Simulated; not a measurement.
## Step by step: energy of configuration A over configuration B

We look at the energy of configuration A over configuration B. The value is E(A) − E(B).

A: a slab of TiO2 (rutile, P4₂/mnm) cut along (110), 21 atoms, rectangular cell of 2.96 × 6.57 Å (19.5 Å²), symmetry Pmm2 within 0.02 Å, 10.5 Å thick under 16 Å of vacuum, in-plane vectors held at the crystal's; planes from bottom to top: O | Ti2O2 | O × 2 | Ti2O2 | O × 2 | Ti2O2 | O × 2 | H2, its two faces unlike (dipole correction applied); added, foreign or displaced atoms, above the top plane: two times H bound to 1 O at 0.97 Å; spin state with PBE: run without spin.

B: a slab of TiO2 (rutile, P4₂/mnm) cut along (110), 21 atoms, rectangular cell of 2.96 × 6.57 Å (19.5 Å²), symmetry Pm within 0.02 Å, 10.5 Å thick under 16 Å of vacuum, in-plane vectors held at the crystal's; planes from bottom to top: O | Ti2O2 | O × 2 | Ti2O2 | O × 2 | Ti2O2 | O | H2O, its two faces unlike (dipole correction applied); added, foreign or displaced atoms, above the top plane and within the planes: H bound to 1 O at 0.98 Å; H bound to 1 O at 0.96 Å; spin state with PBE: run without spin.

Method: PAW, neutral cells at 0 K with nuclei at rest, on structures from PBE. The program runs with its PAW set soft_1. Other levels take these structures. The lattices are those relaxed with PBE, so at other levels the solids can be strained, which adds to the spread. Larger cells are relaxed from a start prepared with the learned potential CHGNet, on a coarser mesh till forces fall under 0.03 eV/Å, which some starts already meet. A dispersion term (D3(BJ), or D4 for r2SCAN) was computed beside these levels and is taken off wherever the name lacks it. Space groups of crystals are read within 0.01 Å. Cell A has symmetry Pmm2 within 0.02 Å and got no random move, so less symmetric positions, which may lie lower, weren't tried. Cell B has symmetry Pm within 0.02 Å and got no random move, so less symmetric positions, which may lie lower, weren't tried.

Total energies of the cells in eV, at zero smearing width. They compare only within one column; the weights balance every element.

```json
[
 {"cell": "A: TiO2(110) slab with 2 H and 1 extra O (Ti6O13H2)", "atoms": "21", "weight": "+1", "PBE": "-22430.01760", "RPBE": "-22479.02191"},
 {"cell": "B: TiO2(110) slab with 2 H and 1 extra O (Ti6O13H2)", "atoms": "21", "weight": "−1", "PBE": "-22430.68594", "RPBE": "-22479.74196"}
]
```

PBE: (-22430.01760) − (-22430.68594) = 0.668 eV.

RPBE: (-22479.02191) − (-22479.74196) = 0.720 eV.
